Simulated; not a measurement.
## Al-slab (3×3) on MoSe2 (√7×√7), twisted by 199.1° (MoSe2 trigonal-prismatic (1H); the planes next to the gap being Se below and Al above; layers strained to one cell); the local minimum reached from a spacing of 2.9 Å, and another start can end elsewhere

Computed with PBE+D3(BJ) (plane waves to 420 eV, PAW). Spin–orbit coupling is left out; the runs are not spin-polarised. Its k-point mesh 5×5×1, Fermi–Dirac width 0.05 eV. A dipole correction is on.

| Property | Value |
|---|---|
| gap between the layers (height of the lowest Al atom above the highest Se atom) | 2.72 Å |
| step of the vacuum level across the stack (top less bottom) | -0.21 eV |
| in-plane strain of Al-slab against the same thin slab relaxed alone | +5.0 % |
| interaction energy of the frozen layers | -49.4 meV/Å² |
| interaction energy without the D3 term at this geometry | -7.6 meV/Å² |
| work functions of the lower and upper faces | 4.14 and 3.93 eV |
| estimate of the barrier from a rigid shift of the sheet's edges | withheld, since binding this strong or this close can mix the sheet's bands with the metal's |
| work function of the Al-slab alone, frozen as in the stack (face towards MoSe2) | 3.96 eV |
| electron barrier by the Schottky–Mott rule, from the layers frozen as in the stack | 0.26 eV |

```
CELL_PARAMETERS angstrom
      8.68410     0.00000     0.00000
     -4.34205     7.52065     0.00000
      0.00000     0.00000    31.20300
ATOMIC_POSITIONS crystal
  Se 0.23737 0.04728 0.29267
  Se 0.38107 0.47617 0.29275
  Se 0.52383 0.90490 0.29275
  Se 0.66667 0.33333 0.29253
  Se 0.80990 0.76263 0.29267
  Se 0.95272 0.19010 0.29267
  Se 0.09510 0.61893 0.29275
  Mo 0.19057 0.23775 0.34639
  Mo 0.33333 0.66667 0.34639
  Mo 0.47564 0.09567 0.34623
  Mo 0.62003 0.52436 0.34623
  Mo 0.76225 0.95282 0.34639
  Mo 0.90433 0.37997 0.34623
  Mo 0.04718 0.80943 0.34639
  Se 0.23802 0.04747 0.40068
  Se 0.38312 0.47757 0.40020
  Se 0.52243 0.90555 0.40020
  Se 0.66667 0.33333 0.40058
  Se 0.80945 0.76198 0.40068
  Se 0.95253 0.19055 0.40068
  Se 0.09445 0.61688 0.40020
  Al 0.11069 0.22174 0.48946
  Al 0.11058 0.55529 0.48772
  Al 0.11105 0.88931 0.48946
  Al 0.44463 0.22273 0.48912
  Al 0.44471 0.55529 0.48772
  Al 0.44471 0.88942 0.48772
  Al 0.77727 0.22190 0.48912
  Al 0.77810 0.55537 0.48912
  Al 0.77826 0.88895 0.48946
  Al 0.00000 0.00000 0.56186
  Al 0.99964 0.33259 0.56145
  Al 0.00128 0.66616 0.56146
  Al 0.33295 0.00036 0.56145
  Al 0.33384 0.33512 0.56146
  Al 0.33333 0.66667 0.56141
  Al 0.66488 0.99872 0.56146
  Al 0.66667 0.33333 0.56124
  Al 0.66741 0.66705 0.56145
  Al 0.88889 0.11111 0.63306
  Al 0.88889 0.44444 0.63317
  Al 0.88889 0.77778 0.63306
  Al 0.22222 0.11111 0.63306
  Al 0.22222 0.44444 0.63308
  Al 0.22222 0.77778 0.63308
  Al 0.55556 0.11111 0.63317
  Al 0.55556 0.44444 0.63317
  Al 0.55556 0.77778 0.63308
  Al 0.11111 0.22222 0.70609
  Al 0.11111 0.55556 0.70595
  Al 0.11111 0.88889 0.70609
  Al 0.44444 0.22222 0.70605
  Al 0.44444 0.55556 0.70595
  Al 0.44444 0.88889 0.70595
  Al 0.77778 0.22222 0.70605
  Al 0.77778 0.55556 0.70605
  Al 0.77778 0.88889 0.70609
```
